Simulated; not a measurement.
## CdS (Fm-3m, No. 225, 2 atoms in the cell; start mp-370; high-pressure phase): smallest direct gap on the k points sampled by level of theory

No measured value is used here.

All levels are at the same cell, relaxed with PBEsol.

### Question
Put these levels in order of the smallest direct gap on the k points sampled that they give for CdS (Fm-3m, No. 225, 2 atoms in the cell; start mp-370; high-pressure phase), smallest first: PBE0, PBEsol+SOC, dielectric-dependent PBEsol hybrid, r²SCAN0.

### Answer
PBEsol+SOC (1.80 eV), dielectric-dependent PBEsol hybrid (2.54 eV), PBE0 (3.66 eV), r²SCAN0 (4.10 eV)

At these levels the smallest gap is indirect and lower: r²SCAN0 2.25, PBEsol+SOC 0.12, PBE0 1.91, dielectric-dependent PBEsol hybrid 0.80 eV. Computed values are for a static lattice. Spin–orbit coupling is included only where a level's name says +SOC; with heavier elements it mostly lowers gaps and can invert bands.  Values are at the PBEsol cell. Cutoffs and k meshes differ between the levels. The program's density-functional and Hartree–Fock values are scalar-relativistic unless marked +SOC, with PAW data made under PBE.

A start named mp-… is a Materials Project structure, which need not be a measured phase.
